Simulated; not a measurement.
L1₀ (CuAu-type) FePd, treated with r²SCAN (plane waves, PAW).

Settings: plane-wave cutoff 560 eV, 20×20×16 k mesh (along the axes of the cell as run), Fermi–Dirac smearing 0.05 eV, spin-polarised with parallel moments, scalar-relativistic PAW data made under PBE.

A third-order Birch–Murnaghan fit to the energies gives V0 = 13.695 Å³/atom, B0 = 176 GPa, B′ = 4.9.

```
V (Å³/atom)  P (GPa)
-----------  -------
13.148          7.94
13.422          3.73
13.696          0.00
13.969             ?
14.243             ?
```

Q: Estimate the withheld pressures from this fit; the answers are the runs' own values.

A: 
- 13.969, P (GPa): -3.32
- 14.243, P (GPa): -6.29

The formula P = (3/2) B0 (x^(7/3) − x^(5/3)) [1 + (3/4)(B′ − 4)(x^(2/3) − 1)] with x = V0/V meets the computed pressures within 0.02 GPa when these rounded values are put in.

Shape and atoms are relaxed at each volume.

Computed values are for the static lattice.

It cost around 40 core-minutes (rough) of CPU time.

The program is a first-principles code.
